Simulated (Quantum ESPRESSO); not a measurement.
Density of states of SnPbF4 (P4/nmm, 12 atoms in the cell).

```xyz
12
Lattice="4.3685 0.0000 0.0000 0.0000 4.3685 0.0000 0.0000 0.0000 11.0854" Properties=species:S:1:pos:R:3 pbc="T T T"
Sn     0.0000     2.1842     1.5834
Sn     2.1842     0.0000     9.5019
Pb     0.0000     2.1842     6.8610
Pb     2.1842     0.0000     4.2244
F      0.0000     2.1842     3.7052
F      2.1842     0.0000     7.3802
F      2.1842     2.1842     5.5427
F      0.0000     0.0000     5.5427
F      0.0000     0.0000     2.2326
F      2.1842     2.1842     2.2326
F      2.1842     2.1842     8.8528
F      0.0000     0.0000     8.8528
```

Method of the run: PBEsol, GBRV 1.5 ultrasoft (PBESOL) pseudopotentials (plane waves; Quantum ESPRESSO 7.5).

SCF settings: ecutwfc = 40 Ry; ecutrho = 200 Ry; occupations = fixed; potentials = {Sn: sn_pbesol_v1.4.uspp.F.UPF, Pb: pb_pbesol_v1.uspp.F.UPF, F: f_pbesol_v1.4.uspp.F.UPF}; K_POINTS = automatic 3 3 2 0 0 0; nbnd = 62; conv_thr = 1e-10 Ry; mixing_beta = 0.4. Keys of the DOS step: nscf.calculation = nscf; nscf.occupations = tetrahedra_opt; nscf.nbnd = 68; nscf.startingwfc = random; nscf.diago_thr_init = 1e-06; nscf.diagonalization = cg; nscf.K_POINTS = automatic 8 8 6 0 0 0; dos.x.fildos = dos.dat; dos.x.Emin = -15 eV; dos.x.Emax = 30 eV; dos.x.DeltaE = 0.1 eV.

The starting cell comes from a database of computed structures (which also holds hypothetical and non-ambient phases and stackings), without a prior relaxation at this level. Spin-orbit coupling is off.

Total DOS (both spins), as means of the tabulated values in each energy bin; the zero is the program's Fermi level, which lies inside the gap and above the highest filled level, and the curve is cut to this window:

(E (eV), states/eV/cell): (-7.80, 7.29); (-7.40, 3.84); (-7.00, 3.41); (-6.60, 1.64); (-6.20, 0.96); (-5.80, 0.85); (-5.40, 4.55); (-5.00, 7.95); (-4.60, 18.7); (-4.20, 16.7); (-3.80, 16.1); (-3.40, 15.2); (-3.00, 4.16); (-2.60, 22.3); (-2.20, 0.00); (-1.80, 0.21); (-1.40, 1.86); (-1.00, 3.72); (-0.60, 4.65); (-0.20, 0.00); (0.20, 0.00); (0.60, 0.00); (1.00, 0.00); (1.40, 0.00); (1.80, 0.00); (2.20, 0.00); (2.60, 0.00); (3.00, 3.79); (3.40, 7.17); (3.80, 6.03); (4.20, 3.90); (4.60, 8.50); (5.00, 12.2)

The gap on the 8 8 6 mesh of the DOS step is 3.27 eV.
